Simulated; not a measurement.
Consider Hf in the hcp (Mg type) structure (space group P6_3/mmc, No. 194; a = 3.198 Å, c = 5.047 Å). Axes: x lies along a and z along c of the hexagonal cell.

Calculations: r2SCAN, no spin-orbit coupling.

Free-standing slabs (1 atom(s) a layer) normal to the z axis with 15 Å of vacuum; in-plane cell held at bulk.

Results for the bulk crystal (base) and a relaxed slab of 4 layers (after):

| quantity | base | after |
|---|---|---|
| excess energy per area of both faces (slab less bulk energy over the cell's area: twice a surface energy) (uncertain by up to 0.07 J/m²) | – | 3.9 J/m² |
| shortest interatomic distance | 3.127 Å | 2.990 Å |

For comparison, the shortest interatomic distance in relaxed slabs of other thickness: 2 layers gives 2.919 Å; 5 layers gives 3.002 Å; 3 layers gives 3.051 Å; 6 layers gives 3.002 Å.

Slab and bulk use different k-meshes, which limits the precision of the excess energy. Stability against distortions was not tested. All final runs are without spin polarisation.
